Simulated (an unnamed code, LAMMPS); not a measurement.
**Random Si-Ge alloy, 5x5x5 cubic cells, lattice parameter by Vegard's rule**

Cell 27.41 × 27.41 × 27.41 Å, Si960Ge40, 1000 atoms. Prepared with LAMMPS with Tersoff's 1989 multicomponent potential (SiCGe.tersoff): minimisation. 

That structure was relaxed on with PBE, support functions at accuracy medium on the grid of 370 eV in the unnamed code. Basis: localised support functions (accuracy medium) on a full density matrix. k-points: zone centre alone; occupations: Fermi-Dirac, 0.020 eV; spin polarisation not allowed. Spin-orbit coupling is left out.

Q: What does DFT change in the classical structure?

A: The energy falls by 0.1 meV an atom over 2 steps; atoms move by 0.005 Å root mean square, 0.02 Å at most.
```csv
quantity,classical minimum,after DFT steps
4-fold atoms (%),100.0,100.0
spread of bond angles (°),0.4,0.5
"energy over the crystal(s), each by its own level (eV/atom)",0.001,0.003
```
